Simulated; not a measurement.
# Response to strain in Eu

Consider Eu in the bcc (W type) structure (space group Im-3m, No. 229; a = 4.388 Å; ferromagnetic; relaxed with 0.1 eV smearing). Axes: x, y, z lie along the cube axes.

Strains are applied to the cell and any free atomic positions relax; under biaxial strain the out-of-plane vector relaxes too; under stress the whole cell relaxes.

Calculations: Kohn–Sham DFT with the PBE functional, run with PAW and 420 eV plane waves, no spin-orbit coupling.

Candidates:
(a) isotropic strain −0.63 %
(b) biaxial strain −3.91 %, plane normal [110], relaxed out of plane
(c) uniaxial stress, 1 GPa compression along x
(d) biaxial strain −0.51 %, plane normal [001], relaxed out of plane

Notes on the quantities. energy relative to the base: free energy F.

Problem. Order them by energy relative to the base, lowest first.

Solution. (d) biaxial strain −0.51 %, plane normal [001], relaxed out of plane (0.0 meV/atom), (a) isotropic strain −0.63 % (+0.7 meV/atom), (c) uniaxial stress, 1 GPa compression along x (+8.4 meV/atom), (b) biaxial strain −3.91 %, plane normal [110], relaxed out of plane (+15 meV/atom)

The magnetic state is the one reached from the starting moments; the real material's order can differ, and small cells can't hold many antiferromagnetic ones. The state of the 4f shell was not checked for lower solutions. Beyond what the load breaks, stability against distortions was not tested.
